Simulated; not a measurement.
Consider this model of amorphous Al₂₈O₄₅La₂. The frame is taken from the quench, at a set temperature of 300 K (mean kinetic temperature of the stretch 323 K), run with the CHGNet potential and a short-range wall. O atoms were pushed apart under 1.9 Å during the dynamics, to hinder bonds among them. The volume is set by the preparation, not predicted. It is a model cell: composition and starting density were chosen by hand, and all elements were melted together. The stretch lasted under a few ps.

```xyz
75
Lattice="9.4590 0.0000 0.0000 0.0000 9.4590 0.0000 0.0000 0.0000 9.4590" Properties=species:S:1:pos:R:3 pbc="T T T"
Al     7.8482     7.0279     1.8518
Al     8.1828     4.4224     7.1475
Al     0.9307     7.7623     0.3073
Al     7.4244     3.7543     2.2210
Al     8.3770     2.1066     4.8454
Al     7.1922     7.0348     7.1934
Al     5.0764     4.4389     7.4627
Al     1.5498     5.2883     7.8119
Al     4.9577     2.7352     2.1512
Al     5.9855     0.0062     2.5419
Al     2.8397     5.1055     1.9310
Al     5.2752     2.8034     4.6972
Al     1.1557     2.1497     6.6838
Al     2.9127     3.5492     9.0892
Al     3.8742     7.1949     7.7534
Al     3.2020     0.2168     0.4458
Al     1.5294     7.7952     6.4239
Al     9.1547     0.1436     7.9754
Al     4.4775     1.1612     7.7454
Al     8.2642     8.5409     4.8290
Al     3.9625     9.0406     5.0155
Al     3.4380     8.2211     2.6410
Al     6.5698     0.6713     6.3494
Al     0.5360     1.7058     0.7286
Al     2.0983     2.6902     3.4184
Al     7.0570     2.2606     8.9603
Al     9.3372     4.9359     0.7030
Al     1.0176     0.3965     3.7151
O      5.6748     6.4287     7.6032
O      2.3876     1.7719     0.0885
O      4.3442     0.2698     1.7466
O      4.3611     2.8553     8.2277
O      9.2603     5.2376     8.3400
O      0.2793     9.4415     0.2937
O      6.7240     3.8220     8.0638
O      8.3556     3.4883     3.6854
O      6.0228     1.5903     3.2850
O      4.6602     0.9395     5.9386
O      5.8161     4.2061     3.0398
O      0.1980     6.7597     1.5553
O      1.7606     5.0346     0.4208
O      7.6854     5.2897     1.4757
O      3.3953     7.6921     6.0546
O      8.7846     1.7796     8.6099
O      0.5452     8.1772     5.0191
O      6.7461     8.2955     1.5229
O      2.3628     8.2647     1.1830
O      1.3110     5.9698     6.1404
O      1.3376     1.5534     2.3654
O      4.9754     4.2483     5.7307
O      6.5234     8.3037     5.7981
O      6.7047     2.2263     5.5511
O      3.8382     2.6399     3.7351
O      9.1498     3.3090     1.1076
O      8.5079     7.9476     8.0882
O      2.6438     9.2548     3.9115
O      8.3775     0.5422     6.1236
O      6.1838     1.0023     8.0221
O      3.5150     5.2696     8.0799
O      1.8083     3.4699     7.6781
O      3.7373     6.4021     2.7223
O      1.3101     1.8819     4.8962
O      7.7259     7.1226     3.6900
O      3.9486     8.9758     8.4361
O      3.8489     3.7072     1.2351
O      5.0608     8.3488     3.8107
O      8.6585     0.4937     3.5940
O      7.6753     5.7447     6.1144
O      6.5122     2.6320     1.0813
O      1.8936     7.2318     8.1309
O      1.3286     0.3725     7.1390
O      1.6952     4.3448     3.0676
O      9.0536     3.1835     6.1694
La     0.0048     5.4534     4.3440
La     5.6055     6.0350     4.4097
```

The numbers are results of PBE, scalar-relativistic without spin-orbit coupling (plane waves to 420 eV, PAW), not measurements. Sampling: the zone centre alone; Fermi-Dirac width 0.02 eV; no spin polarisation.

Question: What static pressure (without the ions' kinetic part) does the frame have on this sampling and cutoff?

Answer: 2.34 GPa

Question: Give the forces on the atoms.

Answer: 
```
atom     Fx     Fy     Fz
----  -----  -----  -----
Al1   -0.07   0.55   0.95
Al2   -0.01  -1.69   0.95
Al3    0.26   0.86  -0.99
Al4   -0.12  -1.90  -0.23
Al5   -0.31  -0.15  -0.32
Al6    1.31   2.88  -0.20
Al7    0.13   0.06   1.12
Al8    0.63   0.91  -0.54
Al9    1.19  -0.23   1.07
Al10  -0.84  -0.33   0.14
Al11   0.25  -0.71  -0.20
Al12   1.01  -0.49  -0.10
Al13  -1.25   0.35  -0.18
Al14   1.06  -1.15   0.67
Al15   0.29  -0.73   0.42
Al16  -1.24  -0.07  -0.07
Al17   0.42  -0.21  -0.05
Al18  -0.19   0.08  -0.26
Al19  -0.76  -0.08  -0.38
Al20  -0.56   0.95  -0.52
Al21   0.97   0.13   1.43
Al22   1.22  -0.83  -0.78
Al23   0.37  -0.86  -1.07
Al24   0.17   0.68  -0.37
Al25   0.76   0.74   1.19
Al26   0.66   0.85  -1.27
Al27   1.06   1.42  -1.07
Al28  -1.62   0.06   1.29
O29   -3.00  -0.23   0.81
O30   -0.49  -0.32  -0.14
O31    0.33   0.09  -0.04
O32   -0.13  -0.49  -0.73
O33   -0.87  -0.48   0.41
O34    0.35  -1.54   0.09
O35    1.11   0.56  -0.67
O36    0.22  -0.11   0.31
O37   -0.44  -0.15  -0.38
O38   -1.01  -0.44   0.59
O39    0.09  -0.98   0.57
O40   -1.21  -0.27  -0.62
O41    0.55  -0.51   0.19
O42    0.18   1.65  -0.58
O43    0.09   0.54   0.19
O44   -0.89   0.68  -0.09
O45   -0.51   0.03  -1.06
O46    0.34   0.24  -0.42
O47    1.17   0.23   0.77
O48   -0.31  -0.65  -0.06
O49   -0.26  -0.99  -0.03
O50   -0.27  -0.15  -0.11
O51    2.04   0.16   1.29
O52    0.59   0.53  -0.12
O53   -1.56  -0.13  -1.08
O54   -0.22  -1.79   0.54
O55   -0.76  -0.73  -0.96
O56    0.31  -1.14  -0.81
O57   -0.07  -0.50   0.62
O58    1.19  -0.37   1.05
O59    0.53   0.91  -0.26
O60   -0.63  -0.38  -0.87
O61   -0.92   0.57  -0.38
O62    0.17   0.21  -0.83
O63    1.04  -0.15   0.06
O64    0.27   0.90  -0.17
O65   -1.46   1.35  -0.32
O66   -0.95   0.90  -1.31
O67   -0.21  -0.31   1.13
O68    0.51  -0.36  -0.58
O69   -0.68  -0.24   0.39
O70   -0.58   0.48   1.83
O71   -0.07  -0.06   0.05
O72    0.32   0.67   0.14
O73    0.91   0.79   0.86
La74   0.79   0.11   0.21
La75  -0.40   0.80  -0.13
```
(forces in eV/Å)
